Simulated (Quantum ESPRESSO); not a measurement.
**Habitual settings against a tight run: Ge3PbSe4 (Pm, 8 atoms in the cell)**

Self-consistent single point.

```
CELL_PARAMETERS angstrom
      4.61895     0.00000     0.00000
      0.00000     4.01661     0.00000
     -0.00953     0.00000    11.54069
ATOMIC_POSITIONS crystal
  Ge 0.12678 0.00000 0.87424
  Ge 0.62607 0.50000 0.63111
  Ge 0.87823 0.50000 0.12502
  Pb 0.40828 0.00000 0.38749
  Se 0.50935 0.00000 0.13781
  Se 0.98951 0.00000 0.65224
  Se 0.49307 0.50000 0.84657
  Se 0.96872 0.50000 0.34552
```

Method of the run: LDA (PZ), PSlibrary PAW (LDA) pseudopotentials (plane waves; Quantum ESPRESSO).

Base settings: ecutwfc = 55 Ry; ecutrho = 330 Ry; occupations = fixed; K_POINTS = automatic 3 3 1 0 0 0; nbnd = 29; conv_thr = 1e-10 Ry; mixing_beta = 0.3.

Tight run (finer mesh or higher cutoff; not a proven limit): ecutwfc: 55 Ry → 77 Ry; ecutrho: 330 Ry → 462 Ry; conv_thr: 1e-10 Ry → 7.3e-11 Ry; K_POINTS: automatic 3 3 1 0 0 0 → automatic 5 5 2 0 0 0. It gave top of the valence band (on the code's own zero) 5.13 eV; gap on the k-point mesh 0.71 eV; pressure -4.83 GPa; largest force (vector length) 0.328 eV/Å.

Quick runs, as changes from the base:
- A: the base itself
- B: ecutwfc: 55 Ry → 28 Ry; ecutrho: 330 Ry → 168 Ry; K_POINTS: automatic 3 3 1 0 0 0 → automatic 2 2 2 0 0 0
- C: ecutwfc: 55 Ry → 33 Ry; ecutrho: 330 Ry → 198 Ry; occupations: fixed → smearing; nbnd: 29 → default; K_POINTS: automatic 3 3 1 0 0 0 → automatic 1 1 1 0 0 0; smearing: default → gaussian; degauss: default → 0.036749 Ry
- D: ecutwfc: 55 Ry → 44 Ry; ecutrho: 330 Ry → 264 Ry; occupations: fixed → smearing; nbnd: 29 → default; K_POINTS: automatic 3 3 1 0 0 0 → automatic 2 2 2 0 0 0; smearing: default → gaussian; degauss: default → 0.036749 Ry

Energies are extrapolated to zero smearing width, which holds to low order in the width alone (under cold and Methfessel-Paxton smearing the free energy itself is taken).

Dashes: time of B, C, under 30 s; gap of C, left out as unsure on this mesh or at this smearing; gap of D, not read, since the wide smearing leaves levels partly filled (no sign of a metal: B has a gap on the same k-point mesh).

Gaps are read on each run's own mesh, which may miss the band edges.

The count of work is k-points × plane waves × bands × iterations; it is no time. Core times come from one kind of shared machine and are given to one figure; runs under 30 s give none.

The starting cell comes from a database of computed structures (which also holds hypothetical and non-ambient phases and stackings), without a prior relaxation at this level. Its lattice was rescaled by a random factor within 2.5 % of one. Spin-orbit coupling is off. In the base run, with a pressure of about -4 GPa the cell is away from its equilibrium volume at this level.

| run | energy less tight (meV/atom) | pressure less tight (GPa) | largest miss in a force vector (eV/Å) | gap on the mesh less tight (eV) | count of work / tight | core time / tight (rough) |
|---|---|---|---|---|---|---|
| A | 59.4 | 0.42 | 0.323 | 0.176 | 0.13 | 0.3 |
| B | 1617.9 | -46.13 | 0.744 | 0.036 | 0.092 | – |
| C | 1133.9 | -6.72 | 3.113 | – | 0.016 | – |
| D | 127.5 | 0.64 | 0.655 | – | 0.20 | 0.3 |

Among the runs at the tight run's level, the energy misses run from 59.4 to 1617.9 meV/atom.

Left out of this page: 2 runs of the series outside the window shown, repeating another row's setting, or not comparable.
